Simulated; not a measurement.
The parent structure is CsI in the CsCl type structure (space group Pm-3m, No. 221; a = 4.667 Å). Axes: x, y, z lie along the cube axes.

Level of theory: PBE, PAW, cutoff 420 eV, no spin-orbit coupling.

Free-standing slabs (2 atom(s) a layer) normal to [110] with 15 Å of vacuum; in-plane cell held at bulk.

One change was made to it. Results:

```json
[
 {"quantity": "shortest interatomic distance", "base": "404.2 pm", "after": "392.7 pm"},
 {"quantity": "valence-band top at Γ (three highest levels, from the VBM)", "base": "–", "after": "0.00, -0.03, -0.36 eV"},
 {"quantity": "gap character", "base": "–", "after": "direct at Γ"},
 {"quantity": "band gap", "base": "3.69 eV", "after": "3.44 eV"}
]
```

### Question
What was done to the base?
A. 4 layers
B. 5 layers
C. 2 layers
D. 6 layers
E. 1 layer

### Answer
C, 2 layers. For comparison, the band gap in the other runs: 5 layers gives 3.36 eV; 1 layer gives 2.70 eV; 6 layers gives 3.37 eV; 4 layers gives 3.36 eV.

Spin-orbit coupling, missing from the scalar runs, can matter with I. Whether these cells are dynamically stable was not tested. k-point labels follow each cell's own Brillouin zone.
